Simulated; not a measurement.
**Effect of Se → Os on MoSe2**

Take MoSe2 in the 2H-MoS2 type structure (space group P6_3/mmc, No. 194; a = 3.2278 Å, c = 12.3469 Å; layered, stacked along the Cartesian z axis) as the base.

Modification: Os takes the place of Se on all its sites, then cell and atoms are relaxed.

Computed with PBEsol-D3(BJ) (PAW, spin-orbit coupling left out). Γ-centred 20×20×4 mesh, Fermi–Dirac width 0.05 eV, for the changed cell.

```
quantity                                     base             changed         shift
-----------------------------  ------------------  ------------------  ------------
density                                7.57 g/cm³         18.77 g/cm³  +11.20 g/cm³
lattice parameter a                      322.8 pm            272.5 pm      -50.3 pm
c/a ratio                                   3.825               4.812       +0.9864
space group                    P6_3/mmc (No. 194)  P6_3/mmc (No. 194)             –
shortest interatomic distance            250.3 pm            265.9 pm      +15.6 pm
band gap                                  0.54 eV                zero             –
```

Final structure:

```yaml
crystal:
  lattice:
    - [2.72479, 0.00000, 0.00000]
    - [-1.36240, 2.35974, 0.00000]
    - [0.00000, 0.00000, 13.11052]
  atoms:
    - { symbol: Mo, position: [0.33333, 0.66667, 0.25000] }
    - { symbol: Mo, position: [0.66667, 0.33333, 0.75000] }
    - { symbol: Os, position: [0.33333, 0.66667, 0.58176] }
    - { symbol: Os, position: [0.66667, 0.33333, 0.08176] }
    - { symbol: Os, position: [0.66667, 0.33333, 0.41824] }
    - { symbol: Os, position: [0.33333, 0.66667, 0.91824] }
```

Whether these cells are dynamically stable was not tested. As relaxed here, MoOs2 is a hypothetical phase, not in the database extracts checked. All final runs are without spin polarisation. MoOs2 changed shape or symmetry markedly on relaxing and may have left the parent's structure type. The program warned that a D3 coordination switch lies within reach, so dispersion energies are less smooth here.
